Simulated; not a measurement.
Given:

```
ZnO
1.0
    0.00000     2.27432     2.27432
    2.27432     0.00000     2.27432
    2.27432     2.27432     0.00000
Zn O
1 1
Direct
  0.00000   0.00000   0.00000
  0.75000   0.75000   0.75000
```

Level of theory: HSE06, rigid bands (plane waves, PAW, scalar-relativistic). Cell: cell and atoms relaxed with PBEsol.

Predict the electron conductivity mass (n e² τ/σ) at 300 K, by direction if it differs.

0.25 mₑ.

Predict the hole conductivity mass (n e² τ/σ) at 300 K, by direction if it differs.

1.48 mₑ.

And the band gap?

2.41 eV at this level.

Rigid bands, one relaxation time for all states, no polarons. Spin-orbit coupling is left out; where it splits the top of the valence band it changes the hole mass and slightly lowers the gap. Geometry: cell and atoms relaxed with PBEsol.

ZnO (F-43m) is not the form stable at room temperature and pressure; it is a metastable, high-pressure, high- or low-temperature or hypothetical form.
